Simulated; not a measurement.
Symmetric slabs, relaxed from ideal cuts in 1x1 cells, of elemental solids: surface energy (J/m²) by functional, in the program (plane waves, PAW). All structures are PBE's; the other columns are single points with references at the same level. No spin-orbit coupling, Hubbard U or dispersion.

```csv
system,PBE,LDA,PBEsol,RPBE,r2SCAN
"hcp Zr (21-33), ideal cut with outer spacing 0.15 Å",1.70,1.89,1.85,1.59,1.85
"hcp Zn (11-23), ideal cut with outer spacing 0.52 Å",0.62,0.92,0.86,0.47,0.74
"hcp Re (31-42), ideal cut with outer spacing 0.21 Å",3.39,3.91,3.79,3.17,3.59
"hcp Zr (30-32), ideal cut with outer spacing 0.88 Å",1.63,1.82,1.78,1.52,1.78
"fcc Pd (322), ideal cut with outer spacing 0.48 Å",1.48,2.07,1.86,1.22,1.70
"bcc V (322), ideal cut with outer spacing 0.36 Å",2.72,3.03,2.97,2.56,2.95
"hcp Zn (31-43), ideal cut with outer spacing 0.10 Å",0.80,1.15,1.06,0.63,1.01
"hcp Tl (20-23), ideal cut with outer spacing 0.20 Å",0.28,0.45,0.39,0.18,0.36
"hcp Zr (31-42), ideal cut with outer spacing 0.25 Å",1.69,1.90,1.85,1.57,1.82
"hcp Tl (10-13), ideal cut with outer spacing 1.34 Å",0.30,0.45,0.39,0.20,0.37
"fcc Au (322), ideal cut with outer spacing 0.50 Å",0.78,1.28,1.12,0.55,0.97
"hcp Tl (31-41), ideal cut with outer spacing 0.14 Å",0.28,0.45,0.39,0.18,0.36
```

The rows are a random draw from the class, without slabs that broke up, higher cuts of a face and adsorbates that left their site. Mean shift from PBE over these rows: LDA 0.30 J/m² (from 0.15 to 0.59, 12 rows); PBEsol 0.22 J/m² (from 0.09 to 0.41, 12 rows); RPBE -0.15 J/m² (from -0.26 to -0.10, 12 rows); r2SCAN 0.15 J/m² (from 0.07 to 0.22, 12 rows).

The program is a quantum-chemistry and plane-wave code.
